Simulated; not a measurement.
The reference is Rb in the bcc (W type) structure (space group Im-3m, No. 229; a = 5.6710 Å).

(Cell as relaxed with PBE.)

Levels (PAW): PBE (420 eV, no SOC); r2SCAN (500 eV, no spin-orbit coupling).

Each level relaxes its own structure.

| base | PBE | r2SCAN |
|---|---|---|
| volume per atom | 91.19 Å³ | 94.98 Å³ |
| lattice parameter a | 5.671 Å | 5.748 Å |
| band gap | zero | zero |

It is then changed as follows: full substitution Rb → Ca; the structure is relaxed again.

```tsv
quantity	PBE	r2SCAN
volume per atom	42.15 Å³	(withheld)
band gap	zero	(withheld)
```

Q: Predict the r2SCAN column.

A: 
- volume per atom, r2SCAN: 43.30 Å³
- band gap, r2SCAN: zero

PBE's volume per atom lies 1.15 Å³ below r2SCAN's (2.7 %); the two agree on the band gap. Neither level is exact; r2SCAN is the comparison here, not a measurement.

No phonon test of stability was made. The final runs are not spin-polarised. This is not the structure that Ca has at room temperature and ambient pressure.
